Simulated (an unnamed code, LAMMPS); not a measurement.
# Ge lens of 21 atoms, radius 0.65 nm, coherent in Si, 6x6x6 cubic cells at the host's lattice parameter

Cell 32.82 × 32.82 × 32.82 Å, Si1707Ge21, 1728 atoms. Prepared with Tersoff's 1989 multicomponent potential (SiCGe.tersoff) in LAMMPS: minimisation. 

That structure was relaxed on with PBE, support functions at accuracy medium on the grid of 370 eV in the unnamed code. Basis: localised support functions (accuracy medium) on a full density matrix. k-points: zone centre alone; occupations: Fermi-Dirac, 0.010 eV; spin polarisation not allowed. No spin-orbit coupling.

Question: What does DFT change in the classical structure?

Answer: Very little. Over 3 steps in the fixed cell, atoms move by 0.004 Å root mean square, 0.02 Å at most.
```csv
quantity,classical minimum,after DFT steps
4-fold atoms (%),100.0,100.0
spread of bond angles (°),0.3,0.3
```
